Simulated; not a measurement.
A thermal frame of WS2 (2H layers), cell W32S64, started from the crystal [in the run: it stayed crystalline]. Calculation: PBE + D3(BJ) (plane waves, PAW).

```
Quantity                                          Result
-----------------  -------------------------------------
plane-wave cutoff                                 420 eV
k-points                                          Γ only
spin               not polarised; no spin-orbit coupling
```

A check of the k-sampling: on the last frame of the same run a denser mesh moved the PBE + D3(BJ) forces by 0.033 eV/Å rms, the static pressure by -0.38 GPa and the free energy by -17 meV/atom.

```xyz
96
Lattice="12.6847 0.0000 0.0000 0.0000 11.0551 0.0000 0.0000 0.0000 12.3007" Properties=species:S:1:pos:R:3:forces:R:3 pbc="T T T"
S     1.3379    0.6971    4.7578   1.089   1.745  -1.549
S    -0.0435    1.6299   10.7281  -0.187  -0.323   1.250
S     0.2264    1.6493    7.5681  -1.775  -0.535   0.022
S     1.6452    0.9017    1.5321  -0.207   0.977   0.526
S     3.2737    3.9895    4.6378  -0.748  -2.019   1.694
S     1.6145    4.1872   10.6571   0.089   0.391   1.775
S     1.6590    4.4314    7.8008  -0.480  -0.810  -2.122
S    -0.1368    3.8902    1.6178   1.697  -0.457  -0.311
W     1.5680    0.7772    9.2849   2.112  -1.995  -0.689
W    -0.0431    1.8835    3.0139   1.226   0.341   1.532
W     3.3252    3.4204    9.1318  -1.549  -0.595   2.182
W     1.6537    4.8877    3.2548  -2.540  -3.086  -1.977
S     1.2951    6.6665    4.8085   1.190  -0.182  -0.877
S    -0.1659    7.0969   10.8393   0.818  -0.164  -0.967
S     0.1781    7.1062    7.6548  -1.246  -0.315  -0.038
S     1.2463    6.4613    1.6300   2.270   1.361  -1.184
S     3.1064    9.3432    4.7679  -0.446  -1.236  -1.128
S     1.5895    9.8657   10.8695  -0.499   0.349  -0.893
S     1.6545    9.9122    7.6711  -0.013  -0.064   1.324
S    -0.1002    9.2914    1.4682   0.251  -0.315  -0.499
W     1.5291    6.1522    9.3639   1.345   1.680  -0.116
W    -0.2056    7.5393    3.1017  -0.223  -1.666   0.460
W     3.1722    8.8696    9.3668  -0.177   1.755  -1.944
W     1.5291   10.0867    2.9875   0.371   0.169   2.385
S     4.7771    1.0262    4.7690  -0.431  -1.102   0.911
S     3.2467    1.6228   10.8608  -0.641   0.182  -0.533
S     3.3417    1.5378    7.6904  -1.919   0.446  -0.936
S     4.6477    0.8871    1.8990   0.221   1.426  -2.906
S     6.2809    3.8217    4.6734   0.817  -1.403   1.273
S     4.7027    4.3018   10.8728  -0.185   1.229   0.150
S     4.8065    4.3717    7.6169   0.736   0.528  -0.157
S     3.3091    3.7581    1.5785  -1.679  -0.155   1.456
W     4.7204    0.6629    9.2675   1.976  -0.168   0.476
W     3.0688    1.8487    3.3393  -0.355   1.154  -1.251
W     6.2949    3.5770    9.3714   1.470  -1.329  -4.060
W     4.8403    4.7948    3.1430  -2.330  -0.869  -0.478
S     4.6597    6.4448    4.8869   0.103   1.522  -1.562
S     3.1942    7.1165   10.9251  -0.089  -1.201  -0.571
S     3.0518    7.1003    7.6685   1.065  -0.302   1.582
S     4.7509    6.4872    1.5080  -0.980   0.767   0.736
S     6.3980    9.1538    4.7431  -0.981   0.513  -0.135
S     4.7320    9.9558   10.8784  -0.272  -0.646   0.017
S     4.6730    9.8224    7.6348  -0.116   0.562   1.246
S     3.2444    9.0953    1.5482  -0.790   0.927  -0.223
W     4.7908    6.1286    9.2415  -0.893   1.511  -0.433
W     3.0161    7.4023    3.1566   0.815   0.077   1.080
W     6.2593    9.0498    9.2582   0.595  -0.551   0.540
W     4.6841   10.1019    3.1840   2.071  -1.306   1.302
S     8.1383    0.9701    4.8180  -2.015  -0.276  -0.912
S     6.3343    1.7702   10.8792  -0.215  -1.405   0.049
S     6.3302    1.6653    7.6872   0.333  -0.075   1.743
S     7.7960    1.2320    1.5795   0.968  -2.876  -0.332
S     9.4885    3.7447    4.6386  -0.508  -0.282   0.860
S     7.9528    4.4535   10.7262   0.707   0.482   0.951
S     8.0292    4.3180    7.5791  -1.901   0.795   0.025
S     6.0924    3.6233    1.6221   1.963  -0.022  -1.702
W     7.9406    0.7190    9.4069  -1.135   0.148  -2.300
W     6.3527    1.8964    3.2107  -1.172   0.150   1.925
W     9.4652    3.4816    9.1549   1.011  -1.399   1.662
W     7.8418    4.4745    3.0363   0.101   2.028  -0.979
S     7.7182    6.1992    4.5784   1.302   2.152   0.900
S     6.3832    6.9937   10.7671   0.578   1.178  -0.755
S     6.4876    7.4117    7.6667  -0.959  -2.730  -0.326
S     7.7252    6.5792    1.4173   0.896  -1.280   1.682
S     9.5701    9.2408    4.5543  -0.685   0.378   1.708
S     7.8078    9.8151   10.8134   1.721   0.497   0.221
S     7.8275   10.0830    7.7370   0.706  -0.911   0.056
S     6.4373    9.1891    1.4181  -1.221   0.620   2.421
W     8.1032    6.2387    9.0823  -2.219   0.195   0.431
W     6.2285    7.3797    3.1683   0.282   0.273  -1.195
W     9.5651    8.9473    9.1438  -0.648   0.630  -0.524
W     7.8800   10.1592    3.1898   0.025   2.143  -1.421
S    11.0878    0.9603    4.5739   0.242   0.534   0.713
S     9.6088    1.5762   10.7400   0.263   0.773   1.057
S     9.4707    1.5911    7.7105   0.148  -0.344  -0.277
S    11.1680    1.0630    1.4329  -1.325  -0.437   0.017
S    12.6913    3.8014    4.5868  -0.683  -0.319   0.515
S    11.0386    4.4079   10.6988   0.462  -0.126   0.117
S    11.0604    4.4016    7.6977   0.680  -1.559  -2.451
S     9.4555    3.5820    1.5557   0.187   1.989  -1.751
W    11.1513    0.6742    9.1605   0.570  -1.534  -0.528
W     9.4834    1.9272    3.1137   1.005  -1.524   0.073
W    12.6709    3.3623    9.1661  -0.258   1.709   0.083
W    10.9224    4.7281    3.0899   1.135   0.364  -0.101
S    10.9271    6.5372    4.7118   0.077  -0.194  -0.684
S     9.5647    7.1966   10.7072  -0.033  -0.758  -0.507
S     9.5281    7.0800    7.3093   0.340   0.882   2.303
S    10.9098    6.6228    1.4596  -0.406  -0.578   1.226
S    12.6050    9.2401    4.7167  -0.020   1.021  -1.176
S    11.1336    9.7614   10.8826  -0.271   1.067  -2.307
S    11.2650    9.7299    7.4958  -1.362   1.465   1.342
S     9.4583    9.5139    1.5575  -0.892  -2.084  -0.800
W    11.0880    6.2047    9.0566   0.154   2.087   2.131
W     9.3447    7.4014    3.1489   0.126  -0.044  -2.358
W    12.7008    8.9227    9.1701   0.389   0.230   1.853
W    11.0725   10.2442    3.0147   0.982   0.145   0.940
```

Problem. At which temperature was this frame sampled?
A. 220 K
B. 370 K
C. 640 K
D. 1080 K

Solution. D, 1080 K. The rms force component is 1.18 eV/Å.
